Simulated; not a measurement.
Where the default PAW files enter, the runs use the earlier of the program's two default sets.

# Evanescent states of LiTaO$_{3}$ (R3c, 10 atoms a cell, 10.5 Å³ an atom) along the normal of (100) in hexagonal axes

Method: PBEsol (plane waves, PAW).

The gap is the functional's own, uncorrected, and κ follows it; spin-orbit coupling is left out.

Energies count from the valence-band top; κ is the least over a 6×4 mesh across the current.

| E (eV) | κ (1/Å) | where |
|---|---|---|
| 0.09 | 0.157 | off Γ |
| 0.27 | 0.237 | Γ |
| 0.45 | 0.291 | Γ |
| 0.63 | 0.326 | off Γ |
| 0.81 | 0.350 | off Γ |
| 0.99 | ? | off Γ |
| 1.17 | ? | off Γ |
| 1.35 | ? | off Γ |
| 1.53 | ? | off Γ |
| 1.71 | ? | off Γ |
| 1.89 | ? | off Γ |
| 2.07 | ? | off Γ |
| 2.25 | ? | off Γ |
| 2.43 | ? | off Γ |
| 2.61 | ? | off Γ |
| 2.79 | ? | off Γ |
| 2.97 | 0.359 | off Γ |
| 3.15 | 0.342 | off Γ |
| 3.33 | 0.320 | off Γ |
| 3.51 | 0.287 | off Γ |
| 3.69 | 0.204 | Γ |

Q: What belongs in the gaps?

A: 
- 0.99, κ (1/Å): 0.367
- 1.17, κ (1/Å): 0.378
- 1.35, κ (1/Å): 0.386
- 1.53, κ (1/Å): 0.391
- 1.71, κ (1/Å): 0.394
- 1.89, κ (1/Å): 0.395
- 2.07, κ (1/Å): 0.395
- 2.25, κ (1/Å): 0.392
- 2.43, κ (1/Å): 0.387
- 2.61, κ (1/Å): 0.381
- 2.79, κ (1/Å): 0.371
